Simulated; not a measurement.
The parent structure is InP in the zinc blende structure (space group F-43m, No. 216; a = 5.907 Å).

The other end (x = 1) is AlP in the zinc blende structure (space group F-43m, No. 216): 20.56 Å³/atom, gap 1.93 eV.

The values are results of r2SCAN, PAW, 500 eV (without spin-orbit coupling), not measurements.

Before the change:

- Valence-band top at Γ: 0.00, 0.00, 0.00 eV
- Shortest interatomic distance: 2.558 Å

The change: a fraction x = 0.25 of the In sites is given to Al, ordered in a cell of 8 atoms (starting symmetry I-42m) and fully relaxed.

Starting cell:

```yaml
crystal:
  lattice:
    - [0.00000, -5.80581, 0.00000]
    - [0.00000, 0.00000, -5.80581]
    - [5.80581, 2.90290, 2.90290]
  atoms:
    - { symbol: P, position: [0.62500, 0.62500, 0.75000] }
    - { symbol: P, position: [0.12500, 0.12500, 0.75000] }
    - { symbol: P, position: [0.37500, 0.87500, 0.25000] }
    - { symbol: P, position: [0.87500, 0.37500, 0.25000] }
    - { symbol: In, position: [0.00000, 0.00000, 0.00000] }
    - { symbol: In, position: [0.50000, 0.50000, 0.00000] }
    - { symbol: Al, position: [0.75000, 0.25000, 0.50000] }
    - { symbol: In, position: [0.25000, 0.75000, 0.50000] }
```

Estimate the effect on the valence-band top at Γ and shortest interatomic distance.

The valence-band top at Γ (three highest levels, from the VBM) changes from 0.00, 0.00, 0.00 eV to 0.00, 0.00, -0.06 eV; the shortest interatomic distance falls by 0.178 Å to 2.380 Å.

These are small ordered cells, not random alloys; other orderings at the same x differ. No phonon test of stability was made.
